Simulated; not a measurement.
Ti on the Hf site (Ti_Hf) in monoclinic HfO2: one set of geometries, relaxed with PBE, evaluated (PAW, plane waves to 420 eV, 500 eV under r2SCAN) with PBE, r2SCAN.

Set-up: 96-site cell; 2×2×2 shifted k-points; start: the Hf site; charged states image-corrected; no spin–orbit coupling; no Hubbard U; energies good to tenths of an eV; flagged in the runs: a host whose relaxation on this sampling wasn't shown to rest, a strain field that reaches the edge of the cell.

| quantity | PBE | r2SCAN |
|---|---|---|
| host gap (eV) | 4.04 | 4.54 |
| ε(0/−1) above the VBM (eV) | 3.13 | 3.21 |
| neutral formation energy against hcp Hf, hcp Ti (eV) | 1.71 | 1.99 |
| largest moment on one atom at charge −1 (μB) | 0.65 | 0.69 |

PBE narrows the gap by 0.50 eV against r2SCAN, and puts ε(0/−1) 0.08 eV closer to the valence-band maximum.

The program is a first-principles code.
